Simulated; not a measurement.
Reference: ZnO (F-43m), r2SCAN with spin-orbit coupling, rigid bands (plane waves, PAW); axes and stresses refer to this cell.

```xyz
2
Lattice="0.0000 2.2764 2.2764 2.2764 0.0000 2.2764 2.2764 2.2764 0.0000" Properties=species:S:1:pos:R:3 pbc="T T T"
Zn     0.0000     0.0000     0.0000
O      3.4145     3.4145     3.4145
```

* **electron conductivity mass**: 0.196 mₑ
* **Seebeck coefficient, n-type 1e19 cm⁻³**: -111 μV/K
* **hole conductivity mass**: 1.78 mₑ

Problem. Change: uniaxial stress zz = -1 GPa (compression positive). What happens to electron conductivity mass, Seebeck coefficient, n-type 1e19 cm⁻³, hole conductivity mass?

Solution. electron conductivity mass moves little, to 0.195 mₑ; Seebeck coefficient, n-type 1e19 cm⁻³ moves little, to -111 μV/K; hole conductivity mass shrinks to 1.63 mₑ.

Masses are for dilute carriers at 300 K, harmonic means over directions unless an axis is named. Seebeck coefficients are for the stated density at 300 K, with one relaxation time for all states and whether or not that doping can be reached. Stresses and pressures are the targets of the relaxation.  The structure type is held under load, also where the real crystal would transform.

ZnO (F-43m) is not the form stable at room temperature and pressure; it is a metastable, high-pressure, high- or low-temperature or hypothetical form.
